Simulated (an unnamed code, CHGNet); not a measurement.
# Elastic constant C44 of tetragonal perovskite PbTiO₃: levels of theory against measurement

Reference value: 69 GPa (measured, room temperature, no zero-point or thermal correction; as tabulated in arXiv:0803.1729).

```json
[
 {"level (code)": "CHGNet 0.3.0", "value (GPa)": "23.9", "cell (Å³/atom)": "14.49", "difference (%)": "-65"},
 {"level (code)": "LDA (unnamed code)", "value (GPa)": "61.7", "cell (Å³/atom)": "12.05", "difference (%)": "-10.6"},
 {"level (code)": "PBE (unnamed code)", "value (GPa)": "32.7", "cell (Å³/atom)": "14.10", "difference (%)": "-53"},
 {"level (code)": "PBEsol (unnamed code)", "value (GPa)": "54.5", "cell (Å³/atom)": "12.71", "difference (%)": "-21"},
 {"level (code)": "r²SCAN (unnamed code)", "value (GPa)": "51.2", "cell (Å³/atom)": "13.25", "difference (%)": "-26"},
 {"level (code)": "HSE06 (unnamed code)", "value (GPa)": "43.0", "cell (Å³/atom)": "13.59", "difference (%)": "-38"},
 {"level (code)": "PBE0 (unnamed code)", "value (GPa)": "44.6", "cell (Å³/atom)": "13.54", "difference (%)": "-35"}
]
```

Leaving aside CHGNet 0.3.0 (doubt noted below): Closest of the ranked levels: LDA (-10.6 %). Among them PBE (-53 %) misses by most. All 6 levels lie below the reference. A very large miss is first of all the level's own, though another phase or state, or a fault of the measured value, is possible (PBE).

The measured value isn't corrected to a static lattice, so vibrations enter the comparison. A static lattice is as a rule stiffer than a warm one, by over a tenth in soft solids.  Density-functional levels without +SOC have no spin–orbit coupling. CHGNet 0.3.0: the cell has another shape than the first-principles one, perhaps another minimum in the same group. Each level is taken at its own relaxed cell. Cutoffs differ between the levels. The unnamed code's density-functional and Hartree–Fock values are scalar-relativistic unless marked +SOC, with PAW data made under PBE.

Machine-learned potentials (CHGNet 0.3.0) are trained on DFT data: a solid inside that data is no test of them.

Differences are worked out from the printed values.

The unnamed code is a quantum-chemistry and plane-wave program.
